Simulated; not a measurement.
The parent structure is Sc in the hcp (Mg type) structure (space group P6_3/mmc, No. 194; a = 3.318 Å, c = 5.186 Å; relaxed with 0.1 eV smearing). Axes: x lies along a and z along c of the hexagonal cell.

Level of theory: Kohn–Sham DFT with the PBE functional, run with PAW and 420 eV plane waves, no SOC.

Base values:

The shortest interatomic distance is 3.224 Å and the pressure comes out as 0.0 GPa.

Now apply this change: the cell is stretched by 3.00 % along x with no lateral relaxation, atoms relaxed at fixed cell.

Problem. How does this affect the largest internal atomic displacement, shortest interatomic distance, energy relative to the base and pressure?

Solution. The largest internal atomic displacement amounts to 0.019 Å; the shortest interatomic distance goes up by 0.015 Å, from 3.224 Å to 3.239 Å; the energy rises by 6.4 meV/atom; the pressure (mean of the normal stresses, compression positive) goes from zero to -1.5 GPa.

The cells carry an imposed strain or load. Stability against distortions was not tested. All final runs are without spin polarisation.
